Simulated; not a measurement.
## Thickness series in hypothetical diamond Mo

The reference is Mo in the diamond structure (space group Fd-3m, No. 227; a = 5.611 Å; a hypothetical phase, not in the database extracts checked). Axes: x, y, z lie along the cube axes.

Free-standing slabs (2 atom(s) a layer) normal to [110] with 15 Å of vacuum before relaxation; atoms relaxed, in-plane cell held at bulk. The slabs of several layers contract strongly along the normal as they relax, inner layers included, so they no longer keep the spacings of the diamond structure they were cut from.

The values are results of PBEsol, no spin-orbit coupling, not measurements.

Notes on the quantities. layer's space group: with vacuum.

| case | shortest interatomic distance | layer's space group | thickness between the outermost nuclei |
|---|---|---|---|
| base | 242.9 pm | – | – |
| 1 layer | 236.7 pm | Pmma (No. 51) | – |
| 2 layers | 235.6 pm | Pmna (No. 53) | 1.82 Å |
| 3 layers | 210.8 pm | Pmma (No. 51) | 3.08 Å |
| 4 layers | 211.1 pm | Pmna (No. 53) | 4.66 Å |
| 5 layers | 212.7 pm | Pmma (No. 51) | 6.16 Å |
| 6 layers | 212.2 pm | Pmna (No. 53) | 7.73 Å |
| 7 layers | 212.4 pm | Pmma (No. 51) | 9.30 Å |

Stability against distortions was not tested. The final runs are not spin-polarised. Magnetism in this hypothetical diamond phase and its slabs is therefore not ruled out; ordinary bcc Mo is non-magnetic.
